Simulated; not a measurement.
Input:

End structure of the 1x1 (100) surface of rock-salt TiN (cut with top plane N + Ti):

```yaml
crystal:
  lattice:
    - [6.00603, 0.00000, 0.00000]
    - [0.00000, 6.00603, 0.00000]
    - [0.00000, 0.00000, 25.50000]
  atoms:
    - { symbol: N, position: [0.00000, 0.00000, 0.37332] }
    - { symbol: N, position: [0.00000, 0.50000, 0.37332] }
    - { symbol: N, position: [0.50000, 0.00000, 0.37332] }
    - { symbol: N, position: [0.50000, 0.50000, 0.37332] }
    - { symbol: Ti, position: [0.25000, 0.25000, 0.37990] }
    - { symbol: Ti, position: [0.25000, 0.75000, 0.37990] }
    - { symbol: Ti, position: [0.75000, 0.25000, 0.37990] }
    - { symbol: Ti, position: [0.75000, 0.75000, 0.37990] }
    - { symbol: N, position: [0.25000, 0.25000, 0.45741] }
    - { symbol: N, position: [0.25000, 0.75000, 0.45741] }
    - { symbol: N, position: [0.75000, 0.25000, 0.45741] }
    - { symbol: N, position: [0.75000, 0.75000, 0.45741] }
    - { symbol: Ti, position: [0.00000, 0.00000, 0.45964] }
    - { symbol: Ti, position: [0.00000, 0.50000, 0.45964] }
    - { symbol: Ti, position: [0.50000, 0.00000, 0.45964] }
    - { symbol: Ti, position: [0.50000, 0.50000, 0.45964] }
    - { symbol: N, position: [0.00000, 0.00000, 0.54259] }
    - { symbol: N, position: [0.00000, 0.50000, 0.54259] }
    - { symbol: N, position: [0.50000, 0.00000, 0.54259] }
    - { symbol: N, position: [0.50000, 0.50000, 0.54259] }
    - { symbol: Ti, position: [0.25000, 0.25000, 0.54036] }
    - { symbol: Ti, position: [0.25000, 0.75000, 0.54036] }
    - { symbol: Ti, position: [0.75000, 0.25000, 0.54036] }
    - { symbol: Ti, position: [0.75000, 0.75000, 0.54036] }
    - { symbol: N, position: [0.25000, 0.25000, 0.62668] }
    - { symbol: N, position: [0.25000, 0.75000, 0.62668] }
    - { symbol: N, position: [0.75000, 0.25000, 0.62668] }
    - { symbol: N, position: [0.75000, 0.75000, 0.62668] }
    - { symbol: Ti, position: [0.00000, 0.00000, 0.62010] }
    - { symbol: Ti, position: [0.00000, 0.50000, 0.62010] }
    - { symbol: Ti, position: [0.50000, 0.00000, 0.62010] }
    - { symbol: Ti, position: [0.50000, 0.50000, 0.62010] }
```

Set-up: 32 atoms, 6.5 Å thick at the start (thin: gaps and levels are the slab's own); mesh 5x5x1; 0.1 eV smearing; dipole correction on; 16 atoms held, the rest relaxed; start symmetry kept, larger cells not searched; no spin, no spin-orbit, no U.

### Question
What is the computed work function of the top face (PBE)?

### Answer
2.82 eV
